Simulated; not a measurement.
**Te, response to strain**

Start from Te (space group P3_121, No. 152; a = 4.521 Å, c = 5.955 Å; made of chains). Axes: x lies along a and z along c of the hexagonal cell.

Strains are applied to the cell and any free atomic positions relax; under biaxial strain the out-of-plane vector relaxes too.

All numbers come from PBE (PAW, spin-orbit coupling left out), earlier PAW set.

Notes on the quantities. pressure: mean of the normal stresses, compression positive.

```tsv
change	band gap	pressure	shortest interatomic distance
base	0.23 eV	0.0 GPa	5.460 bohr
biaxial strain −2.56 %, plane normal [001], relaxed out of plane	zero	0.5 GPa	5.492 bohr
biaxial strain +0.17 %, plane normal [001], relaxed out of plane	0.24 eV	-0.02 GPa	5.458 bohr
biaxial strain +3.84 %, plane normal [001], relaxed out of plane	0.49 eV	-0.42 GPa	5.408 bohr
isotropic strain +2.82 %	0.21 eV	-1.41 GPa	5.431 bohr
isotropic strain +3.00 %	0.20 eV	-1.47 GPa	5.429 bohr
uniaxial strain ε_zz = −0.79 %	0.26 eV	0.28 GPa	5.459 bohr
tensor shear ε_xz = −3.55 %	zero	0.4 GPa	5.429 bohr
```

Spin-orbit coupling, missing from the scalar runs, can matter with Te. No phonon test of stability was made. No dispersion term is included, though the crystal is made of layers, chains or molecules, so its spacings can come out too wide. Gaps under 0.05 eV, about the width of the smearing, are given as zero. The zero or small gap of Te can change with the level of theory.
